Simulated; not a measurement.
Starting structure for Sc on the 1x1 (0001) surface of hexagonal WC (cut with top plane W), one in a 2x2 cell, started at the site 'over C at depth 1.4 Å'.

```xyz
29
Lattice="5.8441 0.0000 0.0000 -2.9221 5.0611 0.0000 0.0000 0.0000 28.0000" Properties=species:S:1:pos:R:3 pbc="T T T"
W      0.0000     0.0000     9.7753
W     -1.4610     2.5306     9.7753
W      2.9221     0.0000     9.7753
W      1.4610     2.5306     9.7753
C      1.4610     0.8435    11.1335
C      0.0000     3.3741    11.1335
C      4.3831     0.8435    11.1335
C      2.9221     3.3741    11.1335
W      0.0000     0.0000    12.5749
W     -1.4610     2.5306    12.5749
W      2.9221     0.0000    12.5749
W      1.4610     2.5306    12.5749
C      1.4610     0.8435    14.0000
C      0.0000     3.3741    14.0000
C      4.3831     0.8435    14.0000
C      2.9221     3.3741    14.0000
W      0.0000     0.0000    15.4251
W     -1.4610     2.5306    15.4251
W      2.9221     0.0000    15.4251
W      1.4610     2.5306    15.4251
C      1.4610     0.8435    16.8665
C      0.0000     3.3741    16.8665
C      4.3831     0.8435    16.8665
C      2.9221     3.3741    16.8665
W      0.0000     0.0000    18.2247
W     -1.4610     2.5306    18.2247
W      2.9221     0.0000    18.2247
W      1.4610     2.5306    18.2247
Sc     1.4610     0.8435    21.1847
```

Method: PBE (plane waves to 420 eV, PAW).

Slab: 29 atoms, 8.4 Å thick at the start under the adsorbate (thin: gaps and levels are the slab's own); k 6x6x1, smearing 0.1 eV, dipole-corrected; 12 atoms held, the rest relaxed; held to the start's symmetry, so lower structures may exist; no spin, no spin-orbit, no U, no dispersion correction. Held atoms (counted from 1): 1, 2, 3, 4, 5, 6, 7, 8, 9, 10, 11, 12.

### Question
Which atoms move most when this structure relaxes, how far, and what energy is gained?

### Answer
the energy falls by 1.28 eV. At the end it is bonded to 3 W. In PBE this state lies 0.10 eV over the lowest of the starts that converged ('hollow W-W-W'). Moves over a fifth of the largest (Å, atoms counted from 1):

```tsv
atom	Δx	Δy	Δz
Sc29	0.00	0.00	-0.73
```

Path of the relaxation:

```csv
step,E − E_final (eV),largest force component (eV/Å)
1,1.279,2.292
2,0.770,2.276
3,0.345,1.825
4,0.071,0.785
5,0.006,0.232
6,0.000,0.048
7,0.000,0.015
```
